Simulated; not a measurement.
# PbTe (within 0.1 Å of P6₃/mmc, No. 194, 8 atoms in the cell; start mp-2517816; hypothetical NiAs-type structure, not the rock-salt ground state): band gap by level of theory

No measured value is used here.

```tsv
level (code)	value (eV)	cell (Å³/atom)
LDA	0.00	33.95
PBEsol	0.00	33.95
PBEsol+SOC	0.00	33.95
r²SCAN	…	35.43
r²SCAN+SOC	0.00	33.95
r²SCAN+rVV10	0.34	34.69
HSE06	0.33	33.95
HSE06+SOC	0.00	33.95
PBE0	…	33.95
r²SCAN0	…	33.95
```

Task: Some entries are withheld; supply them.

Result: 
- r²SCAN, value (eV): 0.38
- PBE0, value (eV): 0.85
- r²SCAN0, value (eV): 1.08

Computed values are for a static lattice. Spin–orbit coupling is included only where a level's name says +SOC; with heavier elements it mostly lowers gaps and can invert bands. A gap of zero means that the bands touch or overlap; how far they overlap is not shown.  Values are at the PBEsol cell; r²SCAN at the level's own equilibrium cell; r²SCAN+rVV10 at the level's own equilibrium cell. Cutoffs and k meshes differ between the levels. The program's density-functional and Hartree–Fock values are scalar-relativistic unless marked +SOC, with PAW data made under PBE.

A start named mp-… is a Materials Project structure, which need not be a measured phase.
